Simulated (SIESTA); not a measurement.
SIESTA run on CuAgO₂ (Pmm2, 4 atoms in the cell): self-consistent single point.

Level of theory: LDA PW92, numerical atomic orbitals TZDP, PseudoDojo LDA standard norm-conserving potentials (rewritten from UPF to PSML) (SIESTA).

```
CELL_PARAMETERS angstrom
      2.80799     0.00000     0.00000
      0.00000     3.34383     0.00000
      0.00000     0.00000     5.38797
ATOMIC_POSITIONS crystal
  Cu 0.50000 0.50000 0.50928
  Ag 0.00000 0.00000 0.00000
  O  0.00000 0.50000 0.27085
  O  0.00000 0.50000 0.72915
```

Reference input (self-consistent single point, DFT, LDA PW92, numerical atomic orbitals TZP, PseudoDojo LDA standard norm-conserving potentials (rewritten from UPF to PSML)): XC.functional = LDA; XC.authors = PW92; potentials = PseudoDojo LDA standard; PAO.BasisSize = TZP; PAO.EnergyShift = 0.01 Ry; MeshCutoff = 300 Ry; kgrid.MonkhorstPack = 4 4 2; OccupationFunction = FD; ElectronicTemperature = 1160.45 K; MaxSCFIterations = 150; SCF.Mixer.Method = Pulay; SCF.Mixer.Weight = 0.25. This run's input differs from it in these lines:

```diff
@@ -27,3 +27,3 @@
 XC.authors                   PW92
-PAO.BasisSize                TZP
+PAO.BasisSize                TZDP
 PAO.EnergyShift              0.01 Ry
```

The program printed (abridged):

```
reinit: Reading from file input.fdf

reinit: System Name: CuAgO2
reinit: System Label: cuago2

POLgen: Polarization orbital for state 2p
Split-norm parameter is too small, (degenerate 2nd zeta):   0.150000
stopping program

Stopping Program from Node:    0
Stopping Program from Node:    0
```

The program stopped while it generated the basis, before any SCF iteration. TZDP asks for a second zeta of oxygen's d polarization orbital, and at a split norm of 0.15 SIESTA found it degenerate with the first. TZP has only one polarization zeta, and the reference run with it converged.

The starting cell comes from a database of computed structures (which also holds hypothetical and non-ambient phases and stackings), without a prior relaxation at this level. Its lattice was rescaled by up to half a per cent. One atom was moved a little off its site on purpose.
